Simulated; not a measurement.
Band offsets of ZnS less GaP at a (11-20) junction, both in the wurtzite type (GaP and ZnS held in this type, which need not be the stable form) on the lattice of GaP, plain interfaces, from a 7/7 superlattice relaxed at PBE. Every level ran on that geometry; hybrids on coarser meshes.

Values marked by level come from PBE (plane waves to 420 eV, PAW); HSE06 (plane waves to 420 eV, PAW). Geometries and values that name no level are of the first. Spin–orbit coupling is left out; PBE gaps are too small against experiment. Its k-point mesh 4×4×1, Fermi–Dirac width 0.01 eV. HSE06 ran on meshes of its own (3×3×5, 3×3×1); its edges and gaps are taken over the mesh and over extra points off it, mostly where PBE has its edges.

```csv
level,valence offset (eV),conduction offset (eV),alignment
PBE,-0.86,–,–
"HSE06 edges, PBE line-up",[?],[?],[?]
HSE06,[?],[?],–
```

Problem. Fill in the missing entries.

Solution. 
- HSE06 edges, PBE line-up, valence offset (eV): -1.16
- HSE06 edges, PBE line-up, conduction offset (eV): -0.10
- HSE06 edges, PBE line-up, alignment: type II
- HSE06, valence offset (eV): -1.15
- HSE06, conduction offset (eV): -0.09

Against the last row, PBE's valence offset differs by +0.29 eV (PBE less that row).
